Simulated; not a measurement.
Start of a relaxation of (GaP)1/(GaAs)9 wurtzite (0001) superlattice on GaP (GaP and GaAs held in this type, which need not be the stable form):

```xyz
20
Lattice="3.8816 0.0000 0.0000 -1.9408 3.3616 0.0000 0.0000 0.0000 34.1224" Properties=species:S:1:pos:R:3 pbc="T T T"
Ga     0.0000     2.2410     0.0000
P      0.0000     2.2410     2.4048
Ga     1.9408     1.1205     3.1979
As     1.9408     1.1205     5.7818
Ga     0.0000     2.2410     6.6339
As     0.0000     2.2410     9.2178
Ga     1.9408     1.1205    10.0700
As     1.9408     1.1205    12.6539
Ga     0.0000     2.2410    13.5060
As     0.0000     2.2410    16.0900
Ga     1.9408     1.1205    16.9421
As     1.9408     1.1205    19.5260
Ga     0.0000     2.2410    20.3782
As     0.0000     2.2410    22.9621
Ga     1.9408     1.1205    23.8142
As     1.9408     1.1205    26.3982
Ga     0.0000     2.2410    27.2503
As     0.0000     2.2410    29.8342
Ga     1.9408     1.1205    30.6864
As     1.9408     1.1205    33.2703
```

Level of theory: PBE (plane waves to 420 eV, PAW). No spin–orbit coupling. Its k-point mesh 9×9×1, Fermi–Dirac width 0.01 eV.

Held fixed: cell quantities a, b, angles; free forces relaxed under 0.02 eV/Å.

Problem. What does it relax into, and how much energy is released?

Solution. The energy falls by 0.265 eV, and the end has space group P3m1, which the start had and the run cannot lower.

```xyz
20
Lattice="3.8816 0.0000 0.0000 -1.9408 3.3616 0.0000 0.0000 0.0000 33.7014" Properties=species:S:1:pos:R:3 pbc="T T T"
Ga     0.0000     2.2410     0.0153
P      0.0000     2.2410     2.4051
Ga     1.9408     1.1205     3.2037
As     1.9408     1.1205     5.6895
Ga     0.0000     2.2410     6.5990
As     0.0000     2.2410     9.0785
Ga     1.9408     1.1205     9.9879
As     1.9408     1.1205    12.4678
Ga     0.0000     2.2410    13.3774
As     0.0000     2.2410    15.8573
Ga     1.9408     1.1205    16.7670
As     1.9408     1.1205    19.2470
Ga     0.0000     2.2410    20.1566
As     0.0000     2.2410    22.6366
Ga     1.9408     1.1205    23.5461
As     1.9408     1.1205    26.0260
Ga     0.0000     2.2410    26.9355
As     0.0000     2.2410    29.4151
Ga     1.9408     1.1205    30.3245
As     1.9408     1.1205    32.8028
```
